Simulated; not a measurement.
## Input and output of a self-consistent single point for Hf (P1, 4 atoms in the cell) (unnamed code)

Level of theory: PBE, PAW files (plane waves; the unnamed code).

This input was run:

Unnamed-code input:
```yaml
# Hf
crystal:
  lattice:
    - [3.182162, 0.000000, 0.000000]
    - [-1.591081, 2.755833, 0.000000]
    - [0.000000, 0.000000, 10.238628]
  atoms:
    - { symbol: Hf, position_ang: [0.030875, 0.006369, -0.076534] }
    - { symbol: Hf, position_ang: [-0.001276, 0.006675, 5.093390] }
    - { symbol: Hf, position_ang: [0.008493, 1.847014, 2.603970] }
    - { symbol: Hf, position_ang: [1.552992, 0.895775, 7.737116] }
basis:
  ecutwfc: 420.0
kpoints:
  mp_grid: { grid: [7, 7, 2] }
hamiltonian:
  xc: pbe
  pseudopotentials: { paw: { folder: ./paw }, kind: paw }
scf:
  occupations: { method: fermi_dirac, width: 0.05 }
output:
  forces: true
  eigenvalues: true
  stress: true
```

Output, abridged:

```
WARN dft: RAYON_NUM_THREADS=1 ignored (pool sized by the plan → 1); use --threads N
Pseudopotentials: kind: paw
Pseudopotential: Hf, paw, valence charge 26
Crystal: 4 atoms, lattice volume = 89.788 Å³
Basis set: ecut = 420 eV, 1763 PW (Γ), exchange–correlation on 48×48×144 points (8 copies of the dense FFT grid, shifted against one another)
Bands: 63, of which v1, the nominal top of the filled ones, is band 52 counted from 1 (51 counted from 0)
Symmetry: 1 space group operations
Space group: P1 (ITA 1), of the structure as read, at distance tolerance 4.5e-5 Å
k-points: 50 of 98 (time reversal used)
Initial density: superposition of atomic densities (chi_scale 0.1, normalization cell)
Initial wavefunctions: pseudopotential atomic-orbital guess
Eigensolver: davidson
Functional: x = pbe(κ = 0.804, μ = 0.2195149727645171), c = pbe(β = 0.06672455060314922)
SCF iter   1: F=—  HF=-62889.091342 eV  |F-HF|=—  |Δ(HF+E_count)|=         —  Δρ=3.52e-2  dr2=1.60e0  ethr=3.10e-3  ⟨swp⟩=5.7  Hψ=9919  notcnv=0
all-band conjugate gradients solve this SCF's bands
preconditioner: auto → Kerker (q_TF=auto, 2.796 Å⁻¹)
SCF iter   2: F=—  HF=-62888.818090 eV  |F-HF|=—  |Δ(HF+E_count)|=   2.73e-1  Δρ=2.26e-2  dr2=6.37e-1  ethr=1.54e-3  ⟨swp⟩=3.1  Hψ=5794  notcnv=0  defer=106
SCF iter   3: F=—  HF=-62888.718921 eV  |F-HF|=—  |Δ(HF+E_count)|=   9.92e-2  Δρ=8.57e-3  dr2=8.32e-2  ethr=6.13e-4  ⟨swp⟩=2.1  Hψ=5319  notcnv=0  defer=106
SCF iter   4: F=—  HF=-62888.630454 eV  |F-HF|=—  |Δ(HF+E_count)|=   8.85e-2  Δρ=3.57e-3  dr2=7.00e-3  ethr=8.00e-5  ⟨swp⟩=2.2  Hψ=6327  notcnv=0  defer=106
SCF iter   5: F=—  HF=-62888.633592 eV  |F-HF|=—  |Δ(HF+E_count)|=   3.14e-3  Δρ=8.06e-4  dr2=1.15e-3  ethr=6.73e-6  ⟨swp⟩=2.5  Hψ=5487  notcnv=0  defer=106
SCF iter   6: F=—  HF=-62888.633745 eV  |F-HF|=—  |Δ(HF+E_count)|=   1.52e-4  Δρ=2.77e-4  dr2=1.08e-4  ethr=1.11e-6  ⟨swp⟩=2.5  Hψ=5797  notcnv=0  defer=106
SCF iter   7: F=—  HF=-62888.633718 eV  |F-HF|=—  |Δ(HF+E_count)|=   2.64e-5  Δρ=1.58e-4  dr2=2.26e-5  ethr=1.04e-7  ⟨swp⟩=2.6  Hψ=6167  notcnv=0  defer=106
SCF iter   8: F=—  HF=-62888.633723 eV  |F-HF|=—  |Δ(HF+E_count)|=   4.36e-6  Δρ=6.04e-5  dr2=3.45e-6  ethr=2.17e-8  ⟨swp⟩=2.8  Hψ=6016  notcnv=0  defer=106
SCF iter   9: F=—  HF=-62888.633723 eV  |F-HF|=—  |Δ(HF+E_count)|=   2.35e-8  Δρ=1.91e-5  dr2=6.11e-7  ethr=3.31e-9  ⟨swp⟩=2.7  Hψ=5286  notcnv=0  defer=106
SCF iter  10: F=—  HF=-62888.633723 eV  |F-HF|=—  |Δ(HF+E_count)|=   7.19e-8  Δρ=9.42e-6  dr2=1.41e-7  ethr=5.87e-10  ⟨swp⟩=3.2  Hψ=6448  notcnv=0  defer=106
SCF iter  11: F=-62888.633722 eV  HF=-62888.633723 eV  |F-HF|=1.23e-8  |Δ(HF+E_count)|=   2.75e-8  Δρ=3.99e-6  dr2=1.95e-8  ethr=1.00e-12  ⟨swp⟩=6.8  Hψ=33315  notcnv=0
SCF 1 converged in 11 iterations: F = -62888.633722 eV  dr2 = 1.95e-8
SCF converged after 11 iterations
Free energy (F): -62888.633722 eV
Harris-Foulkes:  -62888.633723 eV  (|F-HF|=1.23e-8)
Internal energy: -62888.605733 eV  (E = F + TS)
E sigma→0 (E₀):  -62888.619728 eV
Entropy (-TS):   -0.027989 eV (-6.997 meV/atom)
Fermi energy:    18.040012 eV
--- Per-component energies (eV) ---
  E_band       = -45.045218
  E_kinetic    = 1635.865884
  E_local      = -25341.347105  (includes V_loc(G=0)·N_el)
  E_nonlocal   = 231.707002
  E_hartree    = 12340.171116
  E_xc         = -1066.465751
  E_vxc        = -1019.386082  (∫ρ·V_xc dr)
  E_paw        = -30785.834381  (= ΣΔE_a)
  E_vpaw       = -232.225118  (= ΣTr[D̂ρ^β])
  E_aug_tail   = 0.000329  (compensation charges beyond the density's cutoff)
  E_ewald      = -19902.702827
  E_smearing   = -0.027989  (= −TS)
  E_closure    = -0.000000  (closes the sum)
  Σ components = -62888.633722   (vs F -62888.633722, Δ=0.00e0)
--- Forces (eV/Å), atoms counted from 1 ---
  atom   1  Hf    -0.10020351    -0.03878542     0.55196057
  atom   2  Hf    -0.01651041    -0.01473979     0.16636544
  atom   3  Hf     0.00164829    -0.00531920    -0.25093315
  atom   4  Hf     0.11506603     0.05884470    -0.46740653
  max |Σ_I F_I| component: 1.37e-5 eV/Å
--- Stress (GPa, compression-positive) ---
        1.612062       0.309204      -0.171037
        0.309204       1.238880      -0.077926
       -0.171037      -0.077925       1.334972
  P = ⅓ Tr σ = 1.3953 GPa (13.953 kbar)
  The stress holds the Pulay correction. Without it, at fixed plane waves, as pw.x and ABINIT print it: P = 1.3434 GPa
--- Band table (eV; the first three rows and the last of 50) ---
  k-point 0: bands = ["-43.8806", "-43.8369", "-43.8294", "-43.7826", "-12.9537", "-12.6353", "-12.4535", "-12.2420", "-12.2379", "-12.1970", "-12.1854", "-12.1512", "-12.1493", "-12.1049", "-12.1008", "-12.0899", "6.1775", "6.1914", "6.1964", [...]
  k-point 1: bands = ["-43.8792", "-43.8450", "-43.8214", "-43.7838", "-12.8491", "-12.8371", "-12.2624", "-12.2346", "-12.2338", "-12.2116", "-12.1977", "-12.1950", "-12.1372", "-12.1366", "-12.1105", "-12.0954", "6.1775", "6.1922", "6.1968", [...]
  k-point 2: bands = ["-43.8714", "-43.8288", "-43.8226", "-43.7780", "-12.9044", "-12.6419", "-12.5003", "-12.3471", "-12.2759", "-12.2681", "-12.2325", "-12.2218", "-12.2054", "-12.1743", "-12.1173", "-12.1094", "6.1865", "6.1928", "6.1992", [...]
  k-point 49: bands = ["-43.8368", "-43.8044", "-43.7890", "-43.7660", "-12.7906", "-12.7833", "-12.7138", "-12.7069", "-12.4888", "-12.4709", "-12.3990", "-12.3684", "-12.3130", "-12.2906", "-12.2242", "-12.2013", "6.1910", "6.1975", "6.2042", [...]
```

The run converged in 11 iterations.

The starting cell was generated: these elements placed on a structure prototype, without a prior relaxation; it need not be a known phase or ordering of this composition. Its atoms were displaced at random from the sites of space group no. 194. Spin-orbit coupling is off. The unnamed code's pressure includes its estimate of the finite-basis (Pulay) stress.
